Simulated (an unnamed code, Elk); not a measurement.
An unnamed-code input for a self-consistent single point of ZnFe3C (Pm-3m, 5 atoms in the cell) (DFT, PBEsol, plane waves, PAW files made with PBE):

Unnamed-code input:
```yaml
crystal:
  lattice:
    - [3.772890, 0.000000, 0.000000]
    - [0.000000, 3.772890, 0.000000]
    - [0.000000, 0.000000, 3.772890]
  atoms:
    - { symbol: Zn, position: [0.000000, 0.000000, 0.000000] }
    - { symbol: Fe, position: [0.500000, 0.000000, 0.500000], spin: 4.0 }
    - { symbol: Fe, position: [0.000000, 0.500000, 0.500000], spin: 4.0 }
    - { symbol: Fe, position: [0.500000, 0.500000, 0.000000], spin: 4.0 }
    - { symbol: C, position: [0.500000, 0.500000, 0.500000] }
kpoints:
  mp_grid:
    grid: [7, 7, 7]
hamiltonian:
  xc: pbesol
  pseudopotentials:
    paw: { folder: ./paw }
    kind: paw
magnetization:
  spin_polarized: true
scf:
  occupations:
    method: fermi_dirac
    width: 0.136
output:
  forces: true
  eigenvalues: true
  stress: true
```

Task: Write the same calculation as an input for Elk.

Result: This is the input that was run; spellings and numerical settings could be chosen otherwise.

```
tasks
  0

xctype
  22

spinpol
  .true.

reducebf
  0.5

tforce
  .true.

rgkmax
  7.5

gmaxvr
  18.0

lmaxapw
  10

lmaxo
  8

nxlo
  2

lorbcnd
  .true.

lradstp
  2

nrmtscf
  2.0

lmaxi
  4

nempty
  8

swidth
  0.00499791

maxscl
  100

avec
    7.1297287983    0.0000000000    0.0000000000
    0.0000000000    7.1297287983    0.0000000000
    0.0000000000    0.0000000000    7.1297287983

atoms
  3
  'Zn.in'
  1
  0.0000000000  0.0000000000  0.0000000000    0.0 0.0 0.0
  'Fe.in'
  3
  0.5000000000  0.0000000000  0.5000000000    0.0 0.0 -2.0
  0.0000000000  0.5000000000  0.5000000000    0.0 0.0 -2.0
  0.5000000000  0.5000000000  0.0000000000    0.0 0.0 -2.0
  'C.in'
  1
  0.5000000000  0.5000000000  0.5000000000    0.0 0.0 0.0

ngridk
  7 7 7
```

Basis settings and potentials, where a program has them, do not carry over. This input uses DFT, PBEsol, all-electron FP-LAPW, Elk's shipped species files, APW+lo basis with extra local orbitals. Both were run: size of the net moment 0.83 μB/atom in the unnamed code and 0.82 in Elk.

On the unnamed code: the starting cell comes from a database of computed structures (which also holds hypothetical and non-ambient phases and stackings), without a prior relaxation at this level. The magnetic order is the one reached from the typed start; others were not searched systematically. With a pressure of about -9 GPa the cell is away from its equilibrium volume at this level.

On Elk: the starting cell comes from a database of computed structures (which also holds hypothetical and non-ambient phases and stackings), without a prior relaxation at this level. The magnetic order is the one reached from the typed start; others were not searched systematically. Values depend on the basis (sphere radii, cutoffs, local orbitals), which need not be converged.
